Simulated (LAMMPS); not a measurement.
Molecular dynamics of ZrO2 (fluorite), 324 atoms, at 1800 K and 5 GPa, heated as the crystal.

Method: classical MD, Buckingham potential of Lewis and Catlow, J. Phys. C 18, 1149 (1985), first set, used with rigid ions (no shells), PPPM sums, short-range terms cut at 10 Å, modified for these runs by an r^-4 repulsive force inside the short-range force's maximum (LAMMPS).

```yaml
state_found: crystal; no diffusion seen in 21 ps
density: 6.0763 ± 0.0009 g/cm³
volume_per_atom: 11.225 ± 0.002 Å³/atom
enthalpy_per_atom: -36.146 ± 0.002 eV/atom
first peak of g(r), O-Zr: 2.16 Å, height 5.9
coordination number of O by Zr: 4.00 (counted to 3.30 Å)
coordination number of Zr by O: 8.0 (counted to 3.30 Å)
first peak of g(r), O-O: 2.56 Å, height 3.5
coordination number of O by O: 6.04 (counted to 3.06 Å)
most common O-Zr-O angle: at the 3° bin centred on 70.5°, after smoothing over three bins (mean of all 102°)
most common O-O-Zr angle: at the 3° bin centred on 52.5°, after smoothing over three bins (mean of all 90°)
most common Zr-O-Zr angle: at the 3° bin centred on 109.5°, after smoothing over three bins (mean of all 109°)
mean frequency of the vibrational (phonon) density of states: 13.7 THz
cost: about 6 core-minutes (a rough figure)
```

Potential: Lewis and Catlow, J. Phys. C 18, 1149 (1985), first set; O-O C6 of 27.879 eV Å6 from the Catlow library, as the file leaves it open.

Caution: the potential ionic pair potential lewis1985a is fitted to static crystal properties with a polarisable anion, which is rigid here. Caution: in nature this polymorph isn't the stable one over the whole range of temperature at this pressure, and short runs keep a crystal in its starting form. Caution: a run this short can hold a crystal over, or a liquid under, the potential's own melting point, which these runs don't give.

States go by the mean squared displacement: a species diffuses where it passes 1.5 Å², still rises and gives D over 1e-6 cm²/s; a crystal has left its structure where atoms lie 0.35 Å off their sites on average or a cubic box changes its shape by 3 %, or the axial ratios of another lie 8 % off the starting cell's, which the potential's own relaxation can also do.

Errors shown are sampling errors alone.

| r (Å) | g(r), O-Zr | g(r), O-O |
|---|---|---|
| 1.740 | 0.000 | 0.000 |
| 1.780 | 0.039 | 0.000 |
| 1.820 | 0.050 | 0.000 |
| 1.860 | 0.179 | 0.000 |
| 1.900 | 0.544 | 0.000 |
| 1.940 | 1.28 | 0.000 |
| 1.980 | 2.21 | 0.000 |
| 2.020 | 3.32 | 0.005 |
| 2.060 | 4.38 | 0.000 |
| 2.100 | 5.19 | 0.014 |
| 2.140 | 5.89 | 0.041 |
| 2.180 | 5.67 | 0.039 |
| 2.220 | 5.19 | 0.092 |
| 2.260 | 4.66 | 0.328 |
| 2.300 | 3.89 | 0.469 |
| 2.340 | 3.15 | 0.997 |
| 2.380 | 2.35 | 1.49 |
| 2.420 | 2.03 | 2.09 |
| 2.460 | 1.52 | 2.71 |
| 2.500 | 1.06 | 3.28 |
| 2.540 | 0.689 | 3.46 |
| 2.580 | 0.407 | 3.43 |
| 2.620 | 0.313 | 3.26 |
| 2.660 | 0.254 | 2.51 |
| 2.700 | 0.150 | 1.93 |
| 2.740 | 0.085 | 1.68 |
| 2.780 | 0.056 | 1.03 |
| 2.820 | 0.047 | 0.608 |
| 2.860 | 0.033 | 0.435 |
| 2.900 | 0.017 | 0.305 |
| 2.940 | 0.014 | 0.112 |
| 2.980 | 0.009 | 0.100 |
| 3.020 | 0.007 | 0.084 |
| 3.060 | 0.002 | 0.082 |
| 3.100 | 0.002 | 0.123 |
| 3.140 | 0.000 | 0.178 |
| 3.180 | 0.000 | 0.299 |
| 3.220 | 0.000 | 0.417 |
| 3.260 | 0.000 | 0.521 |
| 3.300 | 0.000 | 0.782 |
| 3.340 | 0.000 | 1.07 |
| 3.380 | 0.000 | 1.23 |
| 3.420 | 0.000 | 1.61 |
| 3.460 | 0.000 | 1.75 |
| 3.500 | 0.002 | 2.04 |
| 3.540 | 0.002 | 2.22 |
| 3.580 | 0.003 | 2.35 |
| 3.620 | 0.013 | 2.39 |
| 3.660 | 0.029 | 2.29 |
| 3.700 | 0.042 | 2.09 |
| 3.740 | 0.078 | 1.85 |
| 3.780 | 0.111 | 1.68 |
| 3.820 | 0.191 | 1.42 |
| 3.860 | 0.395 | 1.15 |
| 3.900 | 0.572 | 0.927 |
| 3.940 | 0.823 | 0.734 |
| 3.980 | 1.21 | 0.587 |
| 4.020 | 1.67 | 0.480 |
| 4.060 | 2.30 | 0.492 |
| 4.100 | 2.92 | 0.486 |
| 4.140 | 3.46 | 0.524 |
| 4.180 | 3.78 | 0.594 |
| 4.220 | 4.14 | 0.718 |
| 4.260 | 4.19 | 0.696 |
| 4.300 | 4.04 | 0.928 |
| 4.340 | 3.54 | 0.968 |
| 4.380 | 3.03 | 0.930 |
| 4.420 | 2.48 | 1.11 |
| 4.460 | 1.87 | 1.03 |
| 4.500 | 1.34 | 1.00 |
| 4.540 | 0.889 | 0.884 |
| 4.580 | 0.598 | 0.773 |
| 4.620 | 0.398 | 0.668 |
| 4.660 | 0.209 | 0.610 |
| 4.700 | 0.124 | 0.466 |
| 4.740 | 0.062 | 0.409 |
| 4.780 | 0.027 | 0.357 |
| 4.820 | 0.020 | 0.340 |
| 4.860 | 0.004 | 0.331 |
| 4.900 | 0.009 | 0.380 |
| 4.940 | 0.003 | 0.489 |
| 4.980 | 0.005 | 0.547 |
| 5.020 | 0.007 | 0.622 |
| 5.060 | 0.021 | 0.707 |
| 5.100 | 0.053 | 0.753 |
| 5.140 | 0.085 | 0.756 |
| 5.180 | 0.134 | 0.757 |
| 5.220 | 0.279 | 0.709 |
| 5.260 | 0.445 | 0.684 |
| 5.300 | 0.671 | 0.654 |
| 5.340 | 0.895 | 0.700 |
| 5.380 | 1.24 | 0.736 |
| 5.420 | 1.62 | 0.798 |
| 5.460 | 1.94 | 0.957 |
| 5.500 | 2.27 | 1.10 |
| 5.540 | 2.30 | 1.32 |
| 5.580 | 2.36 | 1.48 |
| 5.620 | 2.23 | 1.68 |
| 5.660 | 2.07 | 1.80 |
| 5.700 | 1.78 | 1.94 |
| 5.740 | 1.47 | 1.92 |
